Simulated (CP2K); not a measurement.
A relaxation of the atoms of BAs (zinc blende, lowered to R3m at the start by displacing one atom; 2 atoms in the cell, cell held fixed) with CP2K.

Level of theory: PBE, GPW, DZVP-MOLOPT-SR-GTH basis, GTH-PBE potentials (GTH_POTENTIALS) (CP2K).

The change in words: one atom moved by 0.15 angstrom; EPS_SCF: 1e-06 → 1e-07; EXTRAPOLATION: default → USE_GUESS; MAX_FORCE: default → 0.001; RMS_FORCE: default → 0.0006. Reference geometry:
```
BAs
1.0
    3.36983     0.00000     0.00000
    1.68491     2.91836     0.00000
    1.68491     0.97279     2.75145
B As
1 1
Direct
  0.00000   0.00000   0.00000
  0.25000   0.25000   0.25000
```

Reference input (self-consistent single point, DFT PBE, GPW, DZVP-MOLOPT-SR-GTH basis, GTH-PBE potentials (GTH_POTENTIALS)): CUTOFF = 400 Ry; REL_CUTOFF = 50 Ry; SMEAR/METHOD = FERMI_DIRAC; ELECTRONIC_TEMPERATURE = 232.09 K; KPOINTS/SCHEME = MONKHORST-PACK 4 4 4; GAMMA_CENTERED = T; XC_FUNCTIONAL = PBE; B/BASIS_SET = DZVP-MOLOPT-SR-GTH-q3; B/POTENTIAL = GTH-PBE-q3; As/BASIS_SET = DZVP-MOLOPT-SR-GTH-q5; As/POTENTIAL = GTH-PBE-q5; METHOD = GPW. This run's input differs from it in these lines:

```diff
@@ -2,3 +2,3 @@
   PROJECT calc
-  RUN_TYPE ENERGY_FORCE
+  RUN_TYPE GEO_OPT
   PRINT_LEVEL LOW
@@ -14,2 +14,3 @@
       EPS_DEFAULT 1E-10
+      EXTRAPOLATION USE_GUESS
     &END QS
@@ -22,3 +23,3 @@
       SCF_GUESS ATOMIC
-      EPS_SCF 1E-6
+      EPS_SCF 1E-7
       MAX_SCF 100
@@ -70,3 +71,3 @@
     &COORD
-      B        0.00000000     0.00000000     0.00000000
+      B        0.12247312     0.07070989     0.04999944
       As       1.68491525     0.97278625     0.68786375
@@ -89,2 +90,18 @@
 &END FORCE_EVAL
+&MOTION
+  &GEO_OPT
+    OPTIMIZER BFGS
+    MAX_ITER 60
+    MAX_FORCE 1E-3
+    RMS_FORCE 6E-4
+  &END GEO_OPT
+  &PRINT
+    &CELL ON
+    &END CELL
+    &RESTART OFF
+    &END RESTART
+    &RESTART_HISTORY OFF
+    &END RESTART_HISTORY
+  &END PRINT
+&END MOTION
```

Output, abridged:

```
 SCF WAVEFUNCTION OPTIMIZATION

  Step     Update method      Time    Convergence         Total energy    Change
     1 NoMix/Diag. 0.30E+00      -     1.15503642        -9.3247313186 -9.32E+00
     2 Broy./Diag. 0.30E+00      -     0.08223236        -8.8889737069  4.36E-01
     3 Broy./Diag. 0.30E+00      -     0.20007219        -8.9881934108 -9.92E-02
     4 Broy./Diag. 0.30E+00      -     0.01804972        -9.0626871280 -7.45E-02
     5 Broy./Diag. 0.30E+00      -     0.00838269        -9.0918042970 -2.91E-02
     6 Broy./Diag. 0.30E+00      -     0.00414837        -9.1228148108 -3.10E-02
   [... 5 lines left out ...]
    12 Broy./Diag. 0.30E+00      -     0.00000131        -9.1275203976 -2.88E-06
    13 Broy./Diag. 0.30E+00      -     0.00000044        -9.1275230657 -2.67E-06
    14 Broy./Diag. 0.30E+00      -     0.00000049        -9.1275213266  1.74E-06
    15 Broy./Diag. 0.30E+00      -     0.00000007        -9.1275207860  5.41E-07
  *** SCF run converged in    15 steps ***

  Overlap energy of the core charge distribution:               0.00000027710005
  Self energy of the core charge distribution:                -19.62168858820840
  Core Hamiltonian energy:                                      5.15321765755376
  Hartree energy:                                               8.05042465994507
  Exchange-correlation energy:                                 -2.70947477108782
  Electronic entropic energy:                                  -0.00000002132052
  Fermi energy:                                                 0.28994947027417

  Total energy:                                                -9.12752078601770
  Total energy (extrapolated to T->0):                         -9.12752077535744

   [... lines left out ...]
  Fermi energy:                                                 0.28208895475551
  Total energy:                                                -9.13581382722599
  Fermi energy:                                                 0.28081730989393
  Total energy:                                                -9.13616911552482
 ***                    GEOMETRY OPTIMIZATION COMPLETED                      ***
   [... lines left out ...]
  Electronic entropic energy:                                  -0.00000000000000
  Fermi energy:                                                 0.28081730989393

  Total energy:                                                -9.13616911552482
  Total energy (extrapolated to T->0):                         -9.13616911552482

 ENERGY| Total FORCE_EVAL ( QS ) energy [hartree]             -9.136169115524822
```

The run converged. 

Summary of the result:
| Property | Value |
|---|---|
| Free energy E − TS | -248.6078 eV |
| Top of the valence band (on the code's own zero) | 7.03 eV |
| Gap on the k-point mesh | 1.45 eV |
| Pressure | 5.39 GPa |
| Relaxation steps | 6 |

The starting cell has typed, rounded lattice constants, without a prior relaxation at this level. Its lattice was rescaled by up to half a per cent. For this run, on top of that: one atom moved by 0.15 angstrom. Values carry the incompleteness of an atom-centred basis.

Cost on one core of a shared machine: roughly 70 s.
